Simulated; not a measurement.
Cell and atoms of liquid or glassy (it is in mid-quench) C₆₀N₆: The frame is taken from the quench, at a set temperature of 3117 K (mean kinetic temperature of the ramp that ends there 3520 K), run with the CHGNet potential and a short-range wall. N atoms were pushed apart under 1.9 Å during the dynamics, to hinder bonds among them. The volume is set by the preparation, not predicted. It is a model cell: composition and starting density were chosen by hand, and all elements were melted together. Levels lie close to the Fermi energy in this frame, and no moments were tried. The stretch lasted under a few ps.

```
CELL_PARAMETERS angstrom
      8.27743     0.00000     0.00000
      0.00000     8.27743     0.00000
      0.00000     0.00000     8.27743
ATOMIC_POSITIONS crystal
  C  0.46630 0.28436 0.65496
  C  0.25972 0.11430 0.20761
  C  0.11402 0.26665 0.39698
  C  0.59808 0.59515 0.80020
  C  0.83950 0.37366 0.82469
  C  0.40751 0.04961 0.46936
  C  0.29938 0.56422 0.39001
  C  0.55254 0.76796 0.98761
  C  0.23932 0.28506 0.30480
  C  0.46347 0.32615 0.06568
  C  0.28072 0.72156 0.30259
  C  0.90181 0.31295 0.98269
  C  0.45627 0.63037 0.87958
  C  0.07783 0.09709 0.48751
  C  0.39495 0.80310 0.21180
  C  0.68342 0.81950 0.93352
  C  0.86083 0.24682 0.49130
  C  0.38679 0.32117 0.91535
  C  0.65862 0.44299 0.80960
  C  0.71105 0.51247 0.28680
  C  0.34533 0.96455 0.96640
  C  0.89602 0.64485 0.84288
  C  0.16309 0.98608 0.72661
  C  0.29336 0.63466 0.83818
  C  0.00513 0.75731 0.85776
  C  0.54879 0.30407 0.80480
  C  0.79054 0.37759 0.24063
  C  0.06392 0.01709 0.06237
  C  0.05081 0.56459 0.61125
  C  0.11187 0.94598 0.36832
  C  0.07577 0.30032 0.97722
  C  0.58992 0.17685 0.05738
  C  0.99408 0.34091 0.50720
  C  0.73954 0.69257 0.80592
  C  0.43809 0.44019 0.19681
  C  0.96551 0.91028 0.00052
  C  0.31400 0.40567 0.65411
  C  0.55474 0.56298 0.24211
  C  0.77773 0.96475 0.96137
  C  0.12556 0.44571 0.92779
  C  0.21362 0.50379 0.55897
  C  0.96902 0.50075 0.48350
  C  0.81600 0.59415 0.39356
  C  0.12811 0.13537 0.99887
  C  0.54407 0.71763 0.30875
  C  0.42614 0.85271 0.06566
  C  0.14201 0.01084 0.23280
  C  0.41750 0.08289 0.29351
  C  0.25268 0.93105 0.83921
  C  0.36002 0.41362 0.33104
  C  0.29118 0.43964 0.81910
  C  0.21733 0.11703 0.60415
  C  0.16703 0.79453 0.39818
  C  0.71595 0.13000 0.94803
  C  0.58013 0.77454 0.49234
  C  0.39991 0.13820 0.60204
  C  0.99004 0.49629 0.78320
  C  0.02550 0.86249 0.69105
  C  0.31827 0.10653 0.03518
  C  0.04189 0.73730 0.52221
  N  0.78869 0.34372 0.09207
  N  0.49474 0.92149 0.55482
  N  0.53693 0.07655 0.19518
  N  0.20067 0.75623 0.87666
  N  0.74334 0.74524 0.46936
  N  0.76757 0.14116 0.54222
```

These are PBE-D3(BJ), scalar-relativistic without spin-orbit coupling (plane waves to 420 eV, PAW) values and carry that method's errors. Sampling: one k-point at (1/4, 1/4, 1/4); Fermi-Dirac width 0.1 eV; no spin polarisation. One k-point is coarse where levels lie close to the Fermi energy, as here: forces can move by some tenths of an eV/Å on a denser mesh.

Problem. What static pressure (without the ions' kinetic part) does the frame have on this sampling and cutoff?

Solution. 13.53 GPa

Problem. Which atoms bear the largest forces, and how large is the r.m.s. force component?

Solution. C44 (15.67 eV/Å along [0.34, 0.86, -0.37]), C25 (11.63 eV/Å along [0.53, 0.84, 0.07]), C28 (11.45 eV/Å along [-0.24, -0.64, 0.73]), C2 (10.33 eV/Å along [0.77, 0.62, 0.15]), C36 (9.91 eV/Å along [-0.88, -0.22, -0.43]), C6 (9.79 eV/Å along [0.58, -0.76, -0.29]), C47 (9.30 eV/Å along [-0.40, -0.06, -0.92]), C17 (8.68 eV/Å along [-0.64, -0.69, 0.32]). The r.m.s. component is 3.57 eV/Å.
